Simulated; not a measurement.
Worked example: self-consistent single point of InSb (F-43m, 2 atoms in the cell) in the unnamed code.

Level of theory: PBEsol with spin-orbit coupling, PAW files made with PBE (plane waves; the unnamed code).

```yaml
crystal:
  lattice:
    - [0.00000, 3.31661, 3.31661]
    - [3.31661, 0.00000, 3.31661]
    - [3.31661, 3.31661, 0.00000]
  atoms:
    - { symbol: In, position: [0.00000, 0.00000, 0.00000] }
    - { symbol: Sb, position: [0.25000, 0.25000, 0.25000] }
```

Reference input (self-consistent single point, DFT, PBEsol, plane waves, PAW files made with PBE): kpoints.mp_grid.grid = 6 6 6; hamiltonian.xc = pbesol; hamiltonian.pseudopotentials = {kind: paw} (the program's default PAW files); scf.occupations.method = fermi_dirac; scf.occupations.width = 0.1 eV. This run's input differs from it in these lines:

Unnamed-code input:
```diff
@@ -13,3 +13,6 @@
   xc: pbesol
-  pseudopotentials: { paw: { folder: ./paw }, kind: paw }
+  pseudopotentials: { paw: { folder: ./paw }, kind: paw_fr }
+magnetization:
+  noncollinear: true
+  spin_orbit: true
 scf:
```

Output (repeated stretches shortened):

```
SCF iter   1: F=—  HF=-11938.031784 eV  |F-HF|=—  |Δ(HF+E_count)|=         —  Δρ=2.02e-2  dr2=2.63e-1  dr2_m=0.00e0 (ungated)  ethr=3.10e-3  |M|=0.00e0 ∫|m|=0.00e0 μB  |m|>n=0.0e0 m-floor=0.0e0 τ_xc=0.0e0  β_m=0.30  ⟨swp⟩=9.1  Hψ=3394  notcnv=0  defer=2
all-band conjugate gradients solve this SCF's bands
preconditioner: auto → none
   [... lines left out ...]
SCF iter   6: F=—  HF=-11937.985486 eV  |F-HF|=—  |Δ(HF+E_count)|=   1.08e-5  Δρ=1.65e-5  dr2=3.18e-7  dr2_m=0.00e0 (ungated)  ethr=1.13e-7  |M|=0.00e0 ∫|m|=0.00e0 μB  |m|>n=0.0e0 m-floor=0.0e0 τ_xc=0.0e0  β_m=0.63  ⟨swp⟩=2.0  Hψ=853  notcnv=0  defer=7
SCF iter   7: F=-11937.985486 eV  HF=-11937.985486 eV  |F-HF|=3.66e-8  |Δ(HF+E_count)|=   2.04e-7  Δρ=5.87e-6  dr2=2.89e-8  dr2_m=0.00e0 (ungated)  ethr=3.57e-10  |M|=0.00e0 ∫|m|=0.00e0 μB  |m|>n=0.0e0 m-floor=0.0e0 τ_xc=0.0e0  ⟨swp⟩=9.0  Hψ=2533  notcnv=0
SCF 1 converged in 7 iterations: F = -11937.985486 eV  dr2 = 2.89e-8
Magnetization: |M| = 0.0000 μB,  M = (+0.0000, +0.0000, +0.0000) μB
Absolute magnetization: 0.0000 μB (∫|m|)
  site 0: m = (+0.0000, +0.0000, +0.0000) μB, |m| = 0.0000 μB  (R = 1.18 Å)
  site 1: m = (+0.0000, +0.0000, +0.0000) μB, |m| = 0.0000 μB  (R = 1.18 Å)
Free energy (F): -11937.985486 eV
Internal energy: -11937.979169 eV  (E = F + TS)
E sigma→0 (E₀):  -11937.982328 eV
Entropy (-TS):   -0.006317 eV (-3.159 meV/atom)
Fermi energy:    6.674559 eV
--- Forces (eV/Å), atoms counted from 1 ---
  atom   1  In     0.00000000    -0.00000000     0.00000000
  atom   2  Sb    -0.00000000     0.00000000    -0.00000000
--- Stress (GPa, compression-positive) ---
       -1.863032      -0.000000      -0.000000
       -0.000000      -1.863032       0.000000
       -0.000000       0.000000      -1.863032
  P = ⅓ Tr σ = -1.8630 GPa (-18.630 kbar)
  The stress holds the Pulay correction. Without it, at fixed plane waves, as pw.x and ABINIT print it: P = -1.8877 GPa
```

The run converged in 7 iterations. Against the reference run the pressure moves little (-1.89 to -1.86 GPa).

The starting cell comes from a database of computed structures (which also holds hypothetical and non-ambient phases and stackings), without a prior relaxation at this level. The unnamed code's pressure includes its estimate of the finite-basis (Pulay) stress. The run gives no clean gap (levels at the Fermi energy touch, overlap or are partly filled at this smearing), which alone does not show that the compound is a metal.
